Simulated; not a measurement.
**HfN, response to strain**

The reference is HfN in the rock salt structure (space group Fm-3m, No. 225; a = 4.548 Å; relaxed with 0.1 eV smearing). Axes: x, y, z lie along the cube axes.

Strains are applied to the cell and any free atomic positions relax; under biaxial strain the out-of-plane vector relaxes too.

Calculations: DFT with PBE, PAW potentials and a 420 eV plane-wave cutoff, scalar-relativistic without spin-orbit coupling.

```tsv
biaxial strain, plane normal [001], relaxed out of plane (%)	out-of-plane strain (%)
0	0.00
0.5	-0.19
1	-0.38
1.5	?
2	-0.74
2.5	-0.93
3	-1.10
```

### Question
Fit ε⊥ = −νε + γε² (strains in %) to the rows shown and predict the withheld row.

### Answer
Least squares on the printed values gives ν = 0.38 (the biaxial Poisson response) and γ = 0.005 (largest residual 0.01 %); this predicts -0.56 %, and the run gives -0.56 %, in agreement.

Stability against distortions was not tested. All final runs are without spin polarisation. An odd electron count without spin: HfN.
